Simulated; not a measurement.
Defect migration in spinel ZnGa2O4: interstitial H, charge state +1. Method: PBE, PAW (plane waves to 420 eV).

56-site cell at the relaxed PBE lattice, the Γ point alone, smearing 0.01 eV, spin-restricted, no finite-size correction. Energies are static. The charge state is imposed; whether it is stable for some Fermi level was not computed. Sites that were not tried may lie lower.

Barriers: single points on a 2×2×2 k-point mesh shifted by half a step at the bands' geometries.

The step: a direct jump of one H atom (a rearrangement that moves the defect's centre by under 1 Å). Atoms about the jump, Cartesian Å from the middle of the jump, before and after:

```
atom     x0     y0     z0     x1     y1     z1
----  -----  -----  -----  -----  -----  -----
H1     0.23  -0.29  -0.29  -0.23   0.29   0.29
O2    -0.08   0.56   1.53  -0.10   0.57   1.22
O3     0.10  -1.22  -0.57   0.08  -1.53  -0.56
Ga4    0.00  -1.49   1.56   0.00  -1.56   1.49
Zn5    1.11   1.76   0.42   1.23   1.92   0.27
Zn6   -1.23  -0.27  -1.92  -1.11  -0.42  -1.76
Ga7   -2.11   0.67   1.44  -2.20   0.67   1.46
Ga8    2.20  -1.46  -0.67   2.11  -1.44  -0.67
O9     2.22   0.57  -0.76   2.23   0.59  -0.78
O10   -2.23   0.78  -0.59  -2.22   0.76  -0.57
O11    2.00  -1.54   1.33   1.99  -1.54   1.34
O12   -1.99  -1.34   1.54  -2.00  -1.33   1.54
O13   -0.10   2.80  -0.77  -0.10   2.91  -0.79
O14    0.10   0.79  -2.91   0.10   0.77  -2.80
O15   -0.10  -1.35   3.50  -0.09  -1.30   3.44
O16    0.09  -3.44   1.30   0.10  -3.50   1.35
Ga17   0.01   0.69   3.54  -0.02   0.65   3.73
Ga18   0.02  -3.73  -0.65  -0.01  -3.54  -0.69
```

Question: Where do these atoms stand at the saddle point, and how high is it?

Answer: 
| atom | x | y | z |
|---|---|---|---|
| H1 | 0.01 | -0.21 | 0.24 |
| O2 | -0.09 | 0.50 | 1.25 |
| O3 | 0.10 | -1.23 | -0.48 |
| Ga4 | 0.00 | -1.61 | 1.61 |
| Zn5 | 1.14 | 1.83 | 0.33 |
| Zn6 | -1.13 | -0.32 | -1.82 |
| Ga7 | -2.12 | 0.66 | 1.39 |
| Ga8 | 2.12 | -1.38 | -0.65 |
| O9 | 2.25 | 0.63 | -0.79 |
| O10 | -2.24 | 0.80 | -0.61 |
| O11 | 2.00 | -1.55 | 1.36 |
| O12 | -1.99 | -1.35 | 1.56 |
| O13 | -0.10 | 2.88 | -0.80 |
| O14 | 0.11 | 0.80 | -2.88 |
| O15 | -0.09 | -1.31 | 3.50 |
| O16 | 0.10 | -3.50 | 1.32 |
| Ga17 | 0.01 | 0.68 | 3.60 |
| Ga18 | 0.00 | -3.61 | -0.67 |
It lies 0.38 eV above the start and 0.38 eV above the end. The saddle point's order was not checked, and it lies on a symmetry element of the cell, where a band can be held.
